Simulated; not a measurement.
# Be2C: response to strain

The reference is Be₂C (space group Fm-3m, No. 225; a = 4.310 Å). Axes: x, y, z lie along the cube axes.

Strains are applied to the cell and any free atomic positions relax; under biaxial strain the out-of-plane vector relaxes too; under stress the whole cell relaxes.

Level of theory: Kohn–Sham DFT with the PBEsol functional, run with PAW and 420 eV plane waves, spin-orbit coupling left out, earlier PAW set.

Notes on the quantities. energy relative to the base: free energy F.

```json
[
 {"change": "base", "gap character": "indirect, Γ → X", "band gap": "1.08 eV", "smallest direct gap": "4.12 eV", "energy relative to the base": "0 meV/atom"},
 {"change": "biaxial strain −3.24 %, plane normal [001], relaxed out of plane", "gap character": "indirect, Γ → X", "band gap": "0.83 eV", "smallest direct gap": "3.96 eV", "energy relative to the base": "+28 meV/atom"},
 {"change": "biaxial strain −0.21 %, plane normal [001], relaxed out of plane", "gap character": "indirect, Γ → X", "band gap": "1.06 eV", "smallest direct gap": "4.11 eV", "energy relative to the base": "+0.1 meV/atom"},
 {"change": "biaxial strain +2.03 %, plane normal [110], relaxed out of plane", "gap character": "indirect, Γ → T", "band gap": "0.93 eV", "smallest direct gap": "3.67 eV", "energy relative to the base": "+9.0 meV/atom"},
 {"change": "biaxial strain +2.77 %, plane normal [110], relaxed out of plane", "gap character": "indirect, Γ → T", "band gap": "0.89 eV", "smallest direct gap": "3.52 eV", "energy relative to the base": "+16 meV/atom"},
 {"change": "biaxial strain +4.26 %, plane normal [110], relaxed out of plane", "gap character": "indirect, Γ → T", "band gap": "0.80 eV", "smallest direct gap": "3.23 eV", "energy relative to the base": "+38 meV/atom"},
 {"change": "isotropic strain −2.43 %", "gap character": "indirect, Γ → X", "band gap": "1.11 eV", "smallest direct gap": "4.26 eV", "energy relative to the base": "+24 meV/atom"},
 {"change": "isotropic strain +1.01 %", "gap character": "indirect, Γ → X", "band gap": "1.07 eV", "smallest direct gap": "4.07 eV", "energy relative to the base": "+3.8 meV/atom"},
 {"change": "uniaxial strain ε_zz = +4.98 %", "gap character": "indirect, Γ → X", "band gap": "0.71 eV", "smallest direct gap": "3.67 eV", "energy relative to the base": "+28 meV/atom"},
 {"change": "uniaxial stress, 3 GPa compression along z", "gap character": "indirect, Γ → M", "band gap": "1.00 eV", "smallest direct gap": "4.05 eV", "energy relative to the base": "+0.3 meV/atom"}
]
```

A biaxial case was relaxed in a doubled cell and then solved in the primitive one. Stability under load was not tested beyond the relaxation. k-point labels follow each cell's own Brillouin zone.
